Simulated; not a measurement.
# Exchange hop of Al-vacancy pair in WN (P-6m2), neutral cell

Consider Al-vacancy pair (Al on one host W site, one W site vacant) in WN (P-6m2), neutral cell. Calculation: PBE, PAW (plane waves to 420 eV).

Settings: 54 host sites, the relaxed PBE lattice, a 2×2×2 k-point mesh shifted by half a step along c, smearing 0.10 eV, spin-restricted, no image-charge correction. No zero-point or tunnelling terms. Spin-orbit coupling is left out. The host's phase is taken as given; its stability against other phases was not computed. Forms of the defect that were not tried may lie lower.

Barriers: single points on a 4×4×3 k-point mesh shifted by half a step along c at the bands' geometries.

| Route | Start site over the lowest site run (eV) | Hop (Å) | Forward barrier (eV) | Backward barrier (eV) | Neighbours at the start | Neighbours at the saddle | Saddle order | Forward, on the band's own sampling (eV) |
|---|---|---|---|---|---|---|---|---|
| the Al atom itself jumps into the vacancy (Al-vacancy distance between ideal sites 2.87 Å throughout) | 0.00 | 2.32 | 0.40 | 0.40 | 2 N at 2.07, 2 N at 2.18, 2 N at 2.34 Å | 2 N at 1.85 Å | first order | 0.42 |

Paths come from CI-NEB runs.
